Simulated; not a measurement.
N on the (111) surface of silicon (2x2 Si adatom at T4; a constructed slab, bottom: 4 H on 4 bottom sites), one in a cell of 52 Å², energies for each. Energies are against ½ N2(g), without zero-point or thermal terms; each row is named by its start (#2, #3: further inequivalent places of a kind).

Level of theory: PBE (plane waves to 420 eV, PAW).

Slab: 38 atoms, 12.9 Å thick at the start with caps and adatoms under the adsorbate (thin: gaps and levels are the slab's own); k 3x3x1, smearing 0.01 eV, dipole-corrected; 20 atoms held, the rest relaxed; each run with such symmetry as its start has; spin-polarised, no spin-orbit, no U, no dispersion correction.

A negative adsorption energy means that the adsorbate is more stable on the surface than in its reference. Starts that drift may end in the same place. Heights count from the host atoms within 0.3 Å of the top one. Moments of ungapped slabs depend on the mesh.

```tsv
starting site	E_ads (eV)	height (Å)	nearest host atom (Å)	bonded to	change of the vacuum step (eV)	lateral drift (Å)	moment (μB)
top Si	2.63	1.71	Si 1.71	Si	1.29	0.0	3.0
top Si #2	2.44	0.44	Si 1.73	Si	0.84	0.0	1.0
over Si at depth 1.3 Å	-0.20	0.24	Si 1.67	2 Si	0.32	0.6	1.0
bridge Si-Si (span 4.5 Å) (the adsorbate broke or entered a bond of the host)	-0.13	0.14	Si 1.65	2 Si	0.19	1.4	1.0
```
